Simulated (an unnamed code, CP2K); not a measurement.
An unnamed-code input for a self-consistent single point of FeAs2 (P1, 6 atoms in the cell) (DFT, LDA (PW92), plane waves, default PAW files made with PBE):

Unnamed-code input:
```yaml
crystal:
  lattice:
    - [5.246100, 0.000000, 0.000000]
    - [0.000000, 5.960220, 0.000000]
    - [0.000000, 0.000000, 2.873880]
  atoms:
    - { symbol: Fe, position: [0.004789, -0.004795, 0.002855] }
    - { symbol: Fe, position: [0.484005, 0.499740, 0.497243] }
    - { symbol: As, position: [0.186257, 0.362821, -0.016444] }
    - { symbol: As, position: [0.826840, 0.639876, 0.004105] }
    - { symbol: As, position: [0.674414, 0.146299, 0.493326] }
    - { symbol: As, position: [0.323695, 0.856058, 0.518916] }
basis:
  ecutwfc: 420.0
kpoints:
  mp_grid: { grid: [3, 3, 5] }
hamiltonian:
  xc: lda
  pseudopotentials: { kind: paw }
scf:
  occupations: { method: fermi_dirac, width: 0.01 }
output:
  forces: true
  eigenvalues: true
  stress: true
```

Question: Write the same calculation as an input for CP2K.

Answer: One input that does it (others would too):

```
&GLOBAL
  PROJECT run
  RUN_TYPE ENERGY_FORCE
  PRINT_LEVEL MEDIUM
&END GLOBAL
&FORCE_EVAL
  METHOD Quickstep
  STRESS_TENSOR ANALYTICAL
  &DFT
    BASIS_SET_FILE_NAME BASIS_MOLOPT
    POTENTIAL_FILE_NAME GTH_POTENTIALS
    &QS
      METHOD GPW
      EPS_DEFAULT 1E-10
    &END QS
    &MGRID
      CUTOFF 600
      REL_CUTOFF 60
      NGRIDS 5
    &END MGRID
    &SCF
      SCF_GUESS ATOMIC
      EPS_SCF 1E-7
      MAX_SCF 100
      ADDED_MOS 9
      &DIAGONALIZATION
        ALGORITHM STANDARD
      &END DIAGONALIZATION
      &MIXING
        METHOD BROYDEN_MIXING
        ALPHA 0.2
        NBUFFER 8
        BETA 1
      &END MIXING
      &SMEAR ON
        METHOD FERMI_DIRAC
        ELECTRONIC_TEMPERATURE [K] 116.05
      &END SMEAR
    &END SCF
    &KPOINTS
      SCHEME MONKHORST-PACK 3 3 5
    &END KPOINTS
    &XC
      &XC_FUNCTIONAL PADE
      &END XC_FUNCTIONAL
    &END XC
    &PRINT
      &MO
        EIGENVALUES T
        OCCUPATION_NUMBERS T
        NDIGITS 8
        FILENAME mo
        &EACH
          QS_SCF 0
        &END EACH
        ADD_LAST NUMERIC
      &END MO
      &MULLIKEN ON
      &END MULLIKEN
    &END PRINT
  &END DFT
  &SUBSYS
    &CELL
      ABC 5.24610000 5.96022000 2.87388000
      ALPHA_BETA_GAMMA 90.00000000 90.00000000 90.00000000
      PERIODIC XYZ
    &END CELL
    &COORD
      Fe       0.02512357    -0.02857925     0.00820493
      Fe       2.53913863     2.97856034     1.42901671
      As       0.97712285     2.16249298    -0.04725808
      As       4.33768532     3.81380173     0.01179728
      As       3.53804329     0.87197423     1.41775972
      As       1.69813634     5.10229401     1.49130231
    &END COORD
    &KIND Fe
      BASIS_SET DZVP-MOLOPT-SR-GTH
      POTENTIAL GTH-PADE-q16
    &END KIND
    &KIND As
      BASIS_SET DZVP-MOLOPT-SR-GTH
      POTENTIAL GTH-PADE-q5
    &END KIND
  &END SUBSYS
  &PRINT
    &FORCES ON
    &END FORCES
    &STRESS_TENSOR ON
    &END STRESS_TENSOR
  &END PRINT
&END FORCE_EVAL
```

Basis, cutoffs, solver keys and any potentials are the target program's own. This input uses DFT LDA (Pade form), GPW, DZVP-MOLOPT-SR-GTH basis, GTH-PADE potentials (GTH_POTENTIALS). LDA parametrisations can differ slightly between programs.

The starting cell comes from a database of computed structures (which also holds hypothetical and non-ambient phases and stackings), without a prior relaxation at this level. Its atoms were displaced at random from the sites of space group no. 58.
